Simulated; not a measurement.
Start from ZrS$_{2}$ in the CdI2 type structure (space group P-3m1, No. 164; a = 3.635 Å, c = 5.720 Å; layered, stacked along the Cartesian z axis). Axes: x lies along a and z along c of the hexagonal cell.

Structures relaxed with PBE-D3(BJ) (PAW; 420 eV plane waves; scalar-relativistic without spin-orbit coupling).

Base:

Simulated powder pattern, Cu Kα1, λ = 1.54056 Å (kinematic, ideal powder, no thermal factors, no anomalous dispersion; the 14 strongest lines at most, above 2 %, up to 2θ = 90°):

```csv
2θ (°),I/Imax (%),hkl
15.48,69,(001)
28.33,20,(100)
32.44,100,(011)
42.68,59,(102)
50.15,29,(110)
52.81,17,(111)
56.37,18,(103)
61.01,15,(201)
67.92,14,(022)
71.68,7.9,(113)
78.78,6.8,(023)
82.79,13,(121)
86.54,12,(114)
89.05,15,(212)
```

Perturbation: biaxial strain −1.50 %, plane normal [001], relaxed out of plane (Cartesian); in-plane vectors clamped, the third vector and the atoms free.

How do the reflections move or split?


Simulated powder pattern, Cu Kα1, λ = 1.54056 Å (kinematic, ideal powder, no thermal factors, no anomalous dispersion; the 14 strongest lines at most, above 2 %, up to 2θ = 90°):

```tsv
2θ (°)	I/Imax (%)	hkl
15.39	70	(001)
28.77	20	(100)
32.79	100	(011)
42.86	60	(102)
47.38	5.0	(003)
50.97	28	(110)
53.57	16	(111)
56.38	18	(103)
61.94	15	(201)
68.73	14	(022)
72.13	8.4	(113)
79.43	6.6	(023)
84.26	13	(121)
86.81	12	(114)
```

The indices refer to the base's conventional cell; one index is shown for lines that coincide.

Stability against distortions was not tested.
